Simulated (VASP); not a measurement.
## PbF2: energy against volume

PbF2 (fluorite, Fm-3m, 17.947 Å³/atom and stress up to 0.02 GPa in the relaxed cell, cube axes along x, y and z) under an equal strain ε along all three axes. PBE in VASP (plane waves, PAW), 600 eV, 10×10×10 Γ-centred mesh, Gaussian smearing 0.05 eV; ions are relaxed, or left where forces stay under 0.02 eV/Å, within the symmetry of each cell.

Here V stands for volume and E for E less E0.

```
volume (Å³/atom)  E less E0 (meV/atom)  pressure (GPa)
----------------  --------------------  --------------
16.8918                          16.69            4.71
17.1516                           9.60            3.39
17.4141                           4.53            2.17
17.6793                           1.35            1.03
17.9472                           0.00           -0.02
18.2177                           0.34           -1.00
18.4910                           2.29           -1.90
18.7670                           5.78           -2.73
19.0457                          10.69           -3.50
19.6114                              ?               ?
```

Fit E of the 9 rows that show it with the third-order Birch-Murnaghan form, a cubic in V^(-2/3). With u = V^(-2/3) - 0.146, the rows have u = 0.005897, 0.004359, 0.002844, 0.001352, -0.000118, -0.001565, -0.002992, -0.004398, -0.005783. Least squares gives E = 0.042 + 432.2·u + 399286·u² + 1050792·u³. Residuals (row less fit): -0.001, 0.000, 0.005, -0.009, 0.003, 0.000, -0.005, 0.005, -0.003; standard error 0.006 (degrees of freedom: 5). Its minimum lies at u = -0.000542, so V0 = (0.145458)^(-3/2) = 18.03. There d²E/du² = 795200 and d³E/du³ = 6305000, so B0 = (4/9) × 18.03^(-7/3) × 795200 × 0.160218 = 66.5 GPa (the last factor turns the table's units into GPa), and B0' = 4 + (2/3) × 0.145458 × (6305000)/795200 = 4.8. B0' rests on the cubic coefficient alone and has a standard error below 0.1 from these residuals. V0 lies above the relaxed cell's 17.947, where the pressure column is near zero: the stress is taken at a fixed set of plane waves, the energies at a fixed cutoff. This Pulay stress shifts the whole pressure column down by a nearly constant amount against the slope of E.

**Question.** Predict the withheld E at V = 19.6114 from the fit, and compare with the calculation.

**Answer.** u = -0.008492, so E = 0.042 + 432.2 × (-0.008492) + 399286 × (-0.008492)² + 1050792 × (-0.008492)³ = 24.522 meV/atom. The calculation gives 24.51 meV/atom, 0.012 meV/atom below the prediction (0.0 % of the range of E in the table). The row lies outside the fitted rows, so this is an extrapolation. The scatter of the fitted rows lies at the last printed digit.

Spin-orbit coupling is left out, which can shift these values for the heavy elements here. Other structures, which can take over under pressure, weren't tried. The same form fitted to the pressure column gives B0' = 4.8; series where the two differ by over 0.4 aren't shown. PbF2 is here the β form. Rows are the converged runs of the series near zero and its far end, less any whose ions stayed unrelaxed beside relaxed ones; series whose fitted rows scatter by over a few per cent of the range, as at a crossing or softening among them, aren't shown in this form.
